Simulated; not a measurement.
BP under load (space group R3m): band-edge transport data

Given:

```yaml
crystal:
  lattice:
    - [-0.00759, 2.26153, 2.26153]
    - [2.26153, -0.00759, 2.26153]
    - [2.26153, 2.26153, -0.00759]
  atoms:
    - { symbol: B, position: [0.99986, 0.99986, 0.99986] }
    - { symbol: P, position: [0.25014, 0.25014, 0.25014] }
```

Method: r2SCAN with spin-orbit coupling, rigid bands (plane waves, PAW). Condition of this run: uniaxial stress along [111] of 2 GPa (compression positive) (the target of the relaxation). Cell: cell and atoms relaxed with r2SCAN, then loaded as said.

band gap: 1.37 eV
electron conductivity mass (300 K, dilute, along a cubic axis): 0.32 mₑ
hole conductivity mass (300 K, dilute, along a cubic axis; lighter along [111], heavier across it): 0.38 mₑ
effective density of states N_c (300 K): 4.1e19 cm⁻³
effective density of states N_v (300 K): 1.3e19 cm⁻³
density-of-states mass, electrons: 1.38 mₑ
density-of-states mass, holes: 0.64 mₑ
Seebeck coefficient, n-type 1e19 cm⁻³, 300 K: -337 μV/K
best n-type power factor at 300 K for τ = 10 fs (along a cubic axis; densities from 1e16 to 1e21 cm⁻³ tried, whether or not they can be reached): 20 μW/(cm·K²) at 1e20 cm⁻³
Seebeck coefficient, p-type 1e19 cm⁻³, 300 K: 308 μV/K
best p-type power factor at 300 K for τ = 10 fs (along a cubic axis; densities from 1e16 to 1e21 cm⁻³ tried, whether or not they can be reached): 14.3 μW/(cm·K²) at 1e20 cm⁻³

Rigid bands; masses and Seebeck coefficients take one relaxation time τ for all states and one kind of carrier; polarons and phonon drag are left out.
